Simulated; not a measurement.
A periodic model of liquid or glassy (it is in mid-quench) Al₄₈O₃₆N₂₄: The frame is taken from the quench, at a set temperature of 1440 K (mean kinetic temperature of the ramp that ends there 1666 K), run with the CHGNet potential and a short-range wall. O and N atoms were pushed apart under 1.9 Å during the dynamics, to hinder bonds among them. The volume is set by the preparation, not predicted. It is a model cell: composition and starting density were chosen by hand, and all elements were melted together. The stretch lasted under a few ps.

```yaml
crystal:
  lattice:
    - [10.50681, 0.00000, 0.00000]
    - [0.00000, 10.50681, 0.00000]
    - [0.00000, 0.00000, 10.50681]
  atoms:
    - { symbol: Al, position: [0.09459, 0.88229, 0.58691] }
    - { symbol: Al, position: [0.30077, 0.36821, 0.15020] }
    - { symbol: Al, position: [0.79350, 0.07928, 0.20720] }
    - { symbol: Al, position: [0.30259, 0.78106, 0.75196] }
    - { symbol: Al, position: [0.55896, 0.37343, 0.66299] }
    - { symbol: Al, position: [0.06427, 0.83442, 0.85509] }
    - { symbol: Al, position: [0.75509, 0.79958, 0.21511] }
    - { symbol: Al, position: [0.56588, 0.58158, 0.04417] }
    - { symbol: Al, position: [0.92564, 0.94113, 0.99837] }
    - { symbol: Al, position: [0.61081, 0.25132, 0.19176] }
    - { symbol: Al, position: [0.44850, 0.83278, 0.94266] }
    - { symbol: Al, position: [0.05367, 0.18719, 0.43056] }
    - { symbol: Al, position: [0.64829, 0.28774, 0.94647] }
    - { symbol: Al, position: [0.79317, 0.24651, 0.45798] }
    - { symbol: Al, position: [0.55126, 0.45350, 0.41899] }
    - { symbol: Al, position: [0.66519, 0.98845, 0.97027] }
    - { symbol: Al, position: [0.88370, 0.21398, 0.97603] }
    - { symbol: Al, position: [0.24073, 0.59198, 0.98590] }
    - { symbol: Al, position: [0.05289, 0.63561, 0.53150] }
    - { symbol: Al, position: [0.76010, 0.50911, 0.19098] }
    - { symbol: Al, position: [0.40331, 0.96970, 0.59131] }
    - { symbol: Al, position: [0.14112, 0.33412, 0.88400] }
    - { symbol: Al, position: [0.04023, 0.12311, 0.74976] }
    - { symbol: Al, position: [0.56093, 0.66974, 0.58545] }
    - { symbol: Al, position: [0.26532, 0.44956, 0.44456] }
    - { symbol: Al, position: [0.99689, 0.38232, 0.59187] }
    - { symbol: Al, position: [0.36235, 0.72137, 0.44609] }
    - { symbol: Al, position: [0.76715, 0.57961, 0.66444] }
    - { symbol: Al, position: [0.39647, 0.37429, 0.88511] }
    - { symbol: Al, position: [0.40169, 0.14095, 0.03555] }
    - { symbol: Al, position: [0.99731, 0.59242, 0.14739] }
    - { symbol: Al, position: [0.29450, 0.58201, 0.23033] }
    - { symbol: Al, position: [0.22420, 0.86566, 0.10221] }
    - { symbol: Al, position: [0.26050, 0.99873, 0.38609] }
    - { symbol: Al, position: [0.53396, 0.72092, 0.26056] }
    - { symbol: Al, position: [0.06073, 0.79064, 0.32639] }
    - { symbol: Al, position: [0.79131, 0.15832, 0.72102] }
    - { symbol: Al, position: [0.88183, 0.41087, 0.89433] }
    - { symbol: Al, position: [0.12719, 0.07710, 0.15700] }
    - { symbol: Al, position: [0.51391, 0.16502, 0.45690] }
    - { symbol: Al, position: [0.28207, 0.20332, 0.55617] }
    - { symbol: Al, position: [0.59514, 0.89880, 0.40525] }
    - { symbol: Al, position: [0.79773, 0.69602, 0.94234] }
    - { symbol: Al, position: [0.76718, 0.90655, 0.73734] }
    - { symbol: Al, position: [0.05390, 0.32858, 0.22296] }
    - { symbol: Al, position: [0.13101, 0.55066, 0.74737] }
    - { symbol: Al, position: [0.48756, 0.09402, 0.79134] }
    - { symbol: Al, position: [0.86823, 0.93997, 0.46325] }
    - { symbol: O, position: [0.94217, 0.59608, 0.99689] }
    - { symbol: O, position: [0.96471, 0.07130, 0.12026] }
    - { symbol: O, position: [0.75838, 0.86681, 0.37790] }
    - { symbol: O, position: [0.90594, 0.07938, 0.38241] }
    - { symbol: O, position: [0.13543, 0.18705, 0.27681] }
    - { symbol: O, position: [0.15700, 0.66341, 0.37341] }
    - { symbol: O, position: [0.33450, 0.14093, 0.40742] }
    - { symbol: O, position: [0.26746, 0.03973, 0.06498] }
    - { symbol: O, position: [0.07344, 0.89196, 0.00831] }
    - { symbol: O, position: [0.13735, 0.51413, 0.58288] }
    - { symbol: O, position: [0.02619, 0.41965, 0.79069] }
    - { symbol: O, position: [0.55202, 0.71644, 0.92476] }
    - { symbol: O, position: [0.90930, 0.53836, 0.59989] }
    - { symbol: O, position: [0.58276, 0.88203, 0.24744] }
    - { symbol: O, position: [0.56297, 0.00915, 0.52972] }
    - { symbol: O, position: [0.91936, 0.74365, 0.22677] }
    - { symbol: O, position: [0.67873, 0.74734, 0.65388] }
    - { symbol: O, position: [0.67408, 0.23219, 0.61583] }
    - { symbol: O, position: [0.35415, 0.73762, 0.22477] }
    - { symbol: O, position: [0.63146, 0.43192, 0.27433] }
    - { symbol: O, position: [0.94621, 0.48407, 0.24402] }
    - { symbol: O, position: [0.17215, 0.32814, 0.52340] }
    - { symbol: O, position: [0.75482, 0.56435, 0.83000] }
    - { symbol: O, position: [0.40771, 0.69926, 0.65066] }
    - { symbol: O, position: [0.50543, 0.97283, 0.00762] }
    - { symbol: O, position: [0.09652, 0.95225, 0.72383] }
    - { symbol: O, position: [0.92229, 0.22400, 0.64298] }
    - { symbol: O, position: [0.68192, 0.43738, 0.05129] }
    - { symbol: O, position: [0.44104, 0.23663, 0.18188] }
    - { symbol: O, position: [0.56114, 0.42256, 0.81780] }
    - { symbol: O, position: [0.41591, 0.14829, 0.65103] }
    - { symbol: O, position: [0.27596, 0.27956, 0.99479] }
    - { symbol: O, position: [0.17530, 0.23717, 0.74827] }
    - { symbol: O, position: [0.13970, 0.06729, 0.52182] }
    - { symbol: O, position: [0.15949, 0.66121, 0.13805] }
    - { symbol: O, position: [0.84545, 0.00204, 0.63002] }
    - { symbol: N, position: [0.16198, 0.91484, 0.26495] }
    - { symbol: N, position: [0.99278, 0.33901, 0.03347] }
    - { symbol: N, position: [0.69660, 0.16539, 0.06259] }
    - { symbol: N, position: [0.19035, 0.43208, 0.26387] }
    - { symbol: N, position: [0.66469, 0.16223, 0.33858] }
    - { symbol: N, position: [0.77676, 0.29242, 0.83911] }
    - { symbol: N, position: [0.45022, 0.32587, 0.50990] }
    - { symbol: N, position: [0.66269, 0.66229, 0.16830] }
    - { symbol: N, position: [0.77519, 0.93858, 0.09636] }
    - { symbol: N, position: [0.66853, 0.03214, 0.78824] }
    - { symbol: N, position: [0.40721, 0.53085, 0.37977] }
    - { symbol: N, position: [0.38463, 0.50880, 0.08381] }
    - { symbol: N, position: [0.98107, 0.81192, 0.48625] }
    - { symbol: N, position: [0.87660, 0.83276, 0.85956] }
    - { symbol: N, position: [0.54164, 0.74411, 0.42855] }
    - { symbol: N, position: [0.27291, 0.77779, 0.93497] }
    - { symbol: N, position: [0.12439, 0.72870, 0.72016] }
    - { symbol: N, position: [0.49846, 0.21077, 0.90405] }
    - { symbol: N, position: [0.24705, 0.46601, 0.85815] }
    - { symbol: N, position: [0.30621, 0.87744, 0.49442] }
    - { symbol: N, position: [0.61753, 0.51653, 0.56686] }
    - { symbol: N, position: [0.93795, 0.08427, 0.88502] }
    - { symbol: N, position: [0.39676, 0.92720, 0.77161] }
    - { symbol: N, position: [0.94202, 0.31339, 0.43744] }
```

The numbers are results of PBE, scalar-relativistic without spin-orbit coupling (plane waves to 420 eV, PAW), not measurements. Sampling: the zone centre alone; Fermi-Dirac width 0.1 eV; no spin polarisation.

**Question.** What static pressure (without the ions' kinetic part) does the frame have on this sampling and cutoff?

**Answer.** 6.72 GPa

**Question.** What forces act on the atoms?

**Answer.** 
| atom | Fx | Fy | Fz |
|---|---|---|---|
| Al1 | 2.57 | 0.11 | -1.42 |
| Al2 | 3.03 | -3.00 | -0.85 |
| Al3 | 0.48 | -0.47 | 0.45 |
| Al4 | 0.14 | 0.58 | 0.27 |
| Al5 | 1.11 | -0.95 | -3.70 |
| Al6 | 0.60 | -0.36 | -3.11 |
| Al7 | 1.02 | 3.65 | 0.22 |
| Al8 | -1.77 | -0.97 | -1.99 |
| Al9 | -3.76 | 3.83 | 0.68 |
| Al10 | -0.60 | 0.79 | 2.37 |
| Al11 | -2.94 | 2.37 | -2.40 |
| Al12 | -0.91 | -1.62 | 0.36 |
| Al13 | -0.92 | 1.49 | -1.48 |
| Al14 | -2.59 | -2.97 | 0.35 |
| Al15 | -1.26 | -0.82 | 1.23 |
| Al16 | 0.64 | 2.58 | 0.26 |
| Al17 | -0.35 | -3.88 | 1.68 |
| Al18 | 2.30 | 2.30 | 0.50 |
| Al19 | -2.82 | 4.24 | -1.70 |
| Al20 | -0.16 | -1.29 | 1.07 |
| Al21 | 2.45 | -0.05 | 4.61 |
| Al22 | -0.41 | -2.18 | 1.49 |
| Al23 | 0.68 | -1.07 | -0.42 |
| Al24 | -2.91 | 1.69 | -0.59 |
| Al25 | 0.28 | -1.48 | -0.51 |
| Al26 | 0.29 | -0.92 | 0.11 |
| Al27 | 0.57 | -1.04 | -0.33 |
| Al28 | -2.88 | 1.45 | 0.03 |
| Al29 | 1.37 | -0.43 | 0.77 |
| Al30 | -0.18 | -0.79 | 0.43 |
| Al31 | 2.74 | 4.51 | -0.44 |
| Al32 | -0.55 | 0.90 | 1.75 |
| Al33 | 0.14 | -2.00 | -0.70 |
| Al34 | -2.83 | -1.49 | -0.97 |
| Al35 | -3.90 | 1.45 | 0.73 |
| Al36 | -1.24 | 0.45 | -0.85 |
| Al37 | -1.69 | -1.08 | 1.42 |
| Al38 | 0.52 | 5.75 | -0.68 |
| Al39 | -0.86 | -2.62 | 0.01 |
| Al40 | 1.24 | 1.11 | 0.60 |
| Al41 | 0.24 | 1.78 | 2.17 |
| Al42 | 1.53 | 1.48 | 1.45 |
| Al43 | 1.31 | -1.22 | -2.51 |
| Al44 | -0.52 | -2.88 | -0.57 |
| Al45 | -2.41 | 3.06 | -0.19 |
| Al46 | 1.19 | 0.04 | 0.51 |
| Al47 | 1.10 | -4.72 | -1.64 |
| Al48 | 0.64 | 1.20 | 2.83 |
| O49 | -2.54 | 0.44 | -1.75 |
| O50 | -0.76 | 1.87 | 1.51 |
| O51 | -0.12 | -0.43 | -0.48 |
| O52 | 0.12 | 0.49 | -0.82 |
| O53 | -0.69 | 0.98 | -0.07 |
| O54 | 0.27 | -1.16 | 2.98 |
| O55 | 2.86 | -0.93 | -0.41 |
| O56 | -0.38 | -0.24 | 0.89 |
| O57 | 2.95 | -1.67 | 1.43 |
| O58 | 2.09 | -0.21 | 0.41 |
| O59 | -2.48 | 1.43 | -1.20 |
| O60 | 2.71 | -3.30 | 1.84 |
| O61 | 1.63 | 0.46 | -1.06 |
| O62 | -1.26 | 0.44 | -3.23 |
| O63 | -1.57 | -0.54 | -1.82 |
| O64 | 1.36 | -1.27 | -0.37 |
| O65 | 4.68 | 1.75 | 2.28 |
| O66 | 0.26 | 1.45 | -2.10 |
| O67 | 2.88 | 1.39 | 0.11 |
| O68 | 1.26 | -1.61 | 0.47 |
| O69 | -4.34 | -2.26 | 1.10 |
| O70 | 0.10 | -3.92 | -1.57 |
| O71 | 2.31 | 0.34 | 1.45 |
| O72 | -0.89 | -1.50 | -1.16 |
| O73 | -1.11 | 0.76 | 0.94 |
| O74 | -0.42 | 3.37 | 4.40 |
| O75 | 3.08 | 0.41 | 0.71 |
| O76 | -0.38 | 0.39 | -0.84 |
| O77 | -0.68 | 0.48 | -1.39 |
| O78 | -3.36 | 0.24 | 1.62 |
| O79 | -1.92 | -1.47 | -0.99 |
| O80 | -0.17 | -0.07 | 1.52 |
| O81 | -0.76 | -2.07 | 0.41 |
| O82 | 0.09 | 0.56 | -0.81 |
| O83 | -1.14 | -1.71 | -2.31 |
| O84 | 0.63 | -0.76 | -2.72 |
| N85 | 0.27 | 2.51 | -1.70 |
| N86 | 0.96 | -0.30 | -0.29 |
| N87 | 1.72 | 0.94 | 1.51 |
| N88 | 1.21 | -0.41 | -0.26 |
| N89 | 0.71 | 1.08 | -0.08 |
| N90 | 2.09 | -0.03 | 1.23 |
| N91 | 0.52 | 0.62 | 0.39 |
| N92 | 2.16 | -2.37 | -1.57 |
| N93 | 0.29 | -2.97 | -0.09 |
| N94 | -1.92 | 0.37 | 2.94 |
| N95 | -4.01 | 3.63 | -0.95 |
| N96 | 1.02 | 0.97 | -1.30 |
| N97 | 1.40 | -1.79 | -0.47 |
| N98 | -0.57 | -1.49 | 0.50 |
| N99 | -1.89 | -2.06 | 1.80 |
| N100 | 0.66 | -2.27 | 1.06 |
| N101 | 0.48 | -2.23 | -0.56 |
| N102 | -2.71 | 2.56 | 1.90 |
| N103 | 0.14 | 3.71 | -0.81 |
| N104 | -1.97 | -0.70 | 0.08 |
| N105 | 3.01 | -2.31 | 1.38 |
| N106 | 0.37 | 0.12 | -2.07 |
| N107 | 1.01 | 1.01 | -0.52 |
| N108 | 1.00 | 2.76 | -2.35 |
(forces in eV/Å)
